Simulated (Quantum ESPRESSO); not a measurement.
Input and output of a self-consistent single point for MgTl (P4mm, 2 atoms in the cell) (Quantum ESPRESSO).

Method of the run: LDA (PZ), GBRV 1.5 ultrasoft (LDA) pseudopotentials (plane waves; Quantum ESPRESSO).

The change in words: lattice scaled by 0.98; degauss: 0.0073499 Ry → 0.0036749 Ry. Reference geometry:
```yaml
crystal:
  lattice:
    - [3.61961, 0.00000, 0.00000]
    - [0.00000, 3.61961, 0.00000]
    - [0.00000, 0.00000, 3.61961]
  atoms:
    - { symbol: Mg, position: [0.00000, 0.00000, 0.01381] }
    - { symbol: Tl, position: [0.50000, 0.50000, 0.50000] }
```

Reference input (self-consistent single point, DFT, LDA (PZ), plane waves, GBRV 1.5 ultrasoft (LDA) pseudopotentials): ecutwfc = 40 Ry; ecutrho = 200 Ry; occupations = smearing; smearing = gaussian; degauss = 0.0073499 Ry; potentials = {Mg: mg_lda_v1.4.uspp.F.UPF, Tl: tl_lda_v1.2.uspp.F.UPF}; K_POINTS = automatic 7 7 7 0 0 0; conv_thr = 1e-10 Ry. This run's input differs from it in these lines:

```diff
@@ -10,3 +10,3 @@
     ibrav = 6
-    celldm(1) = 6.8400734677
+    celldm(1) = 6.7032724141
     celldm(3) = 1.000000000000
@@ -18,3 +18,3 @@
     smearing = 'gaussian'
-    degauss = 0.0073499
+    degauss = 0.0036749
 /
```

Output (repeated stretches shortened):

```
     Self-consistent Calculation

     iteration #  1     ecut=    40.00 Ry     beta= 0.70

     Threshold (ethr) on eigenvalues was too large:
     Diagonalizing with lowered threshold

     negative rho (up, down):  5.010E-02 0.000E+00

     total energy              =    -269.91717926 Ry
     estimated scf accuracy    <       0.09951508 Ry

     iteration #  2     ecut=    40.00 Ry     beta= 0.70

     negative rho (up, down):  5.123E-02 0.000E+00

     total energy              =    -269.94247865 Ry
     estimated scf accuracy    <       0.00812485 Ry

     iteration #  3     ecut=    40.00 Ry     beta= 0.70

     negative rho (up, down):  5.164E-02 0.000E+00

     total energy              =    -269.94378194 Ry
     estimated scf accuracy    <       0.00026590 Ry

   [... 3 blocks of this kind left out ...]

     iteration #  7     ecut=    40.00 Ry     beta= 0.70

     negative rho (up, down):  5.183E-02 0.000E+00

     total energy              =    -269.94383144 Ry
     estimated scf accuracy    <          1.5E-09 Ry

     iteration #  8     ecut=    40.00 Ry     beta= 0.70

     negative rho (up, down):  5.183E-02 0.000E+00
     End of self-consistent calculation

     the Fermi energy is     9.8520 ev

!    total energy              =    -269.94383144 Ry
     estimated scf accuracy    <          1.9E-11 Ry
     smearing contrib. (-TS)   =      -0.00005123 Ry
     internal energy E=F+TS    =    -269.94378021 Ry

     convergence has been achieved in   8 iterations

     negative rho (up, down):  5.183E-02 0.000E+00

     Forces acting on atoms (cartesian axes, Ry/au):

     atom    1 type  1   force =     0.00000000    0.00000000   -0.00372811
     atom    2 type  2   force =     0.00000000    0.00000000    0.00372811

     Total force =     0.005272     Total SCF correction =     0.000003

     negative rho (up, down):  5.183E-02 0.000E+00
          total   stress  (Ry/bohr**3)                   (kbar)     P=       -8.39
  -0.00005619   0.00000000   0.00000000           -8.27        0.00        0.00
   0.00000000  -0.00005619   0.00000000            0.00       -8.27        0.00
   0.00000000   0.00000000  -0.00005864            0.00        0.00       -8.63

   JOB DONE.
```

The run converged in 8 iterations. Against the reference run the free energy falls by 10.4 meV/atom, the pressure goes from -3.42 to -0.84 GPa and the largest force goes from 0.074 to 0.096 eV/Å. The full log also holds: “c_bands:  1 eigenvalues not converged”.

The starting cell comes from a database of computed structures (which also holds hypothetical and non-ambient phases and stackings), without a prior relaxation at this level. Its lattice was rescaled by up to half a per cent. One atom was moved a little off its site on purpose. For this run, on top of that: lattice scaled by 0.98. Spin-orbit coupling is off.
